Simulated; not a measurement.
BaF₂ (Pnma, No. 62, 12 atoms in the cell; start mp-555585; a measured phase of this formula has another space group), treated with r²SCAN (plane waves, PAW).

Settings: plane-wave cutoff 560 eV, 6×8×4 k mesh (along the axes of the cell as run), Fermi–Dirac smearing 0.01 eV, scalar-relativistic PAW data made under PBE.

Cell (relaxed at this level):

```
CELL_PARAMETERS angstrom
      6.69258     0.00000     0.00000
      0.00000     4.04163     0.00000
      0.00000     0.00000     7.92888
ATOMIC_POSITIONS crystal
  Ba 0.24914 0.75000 0.11606
  Ba 0.75086 0.25000 0.88394
  Ba 0.25086 0.25000 0.61606
  Ba 0.74914 0.75000 0.38394
  F  0.03006 0.25000 0.33059
  F  0.96994 0.75000 0.66941
  F  0.46994 0.75000 0.83059
  F  0.53006 0.25000 0.16941
  F  0.64214 0.25000 0.56923
  F  0.35786 0.75000 0.43077
  F  0.85786 0.75000 0.06923
  F  0.14214 0.25000 0.93077
```

### Question
Predict the band gap.

### Answer

- band gap: 7.75 eV (on the SCF k mesh)

Note: the relaxation could not lower the start's symmetry, so the cell can be a saddle point above a distorted one.

Spin–orbit coupling is not included.

The computed numbers hold no vibrational or temperature effects.

A start named mp-… is a Materials Project structure, which need not be a measured phase.
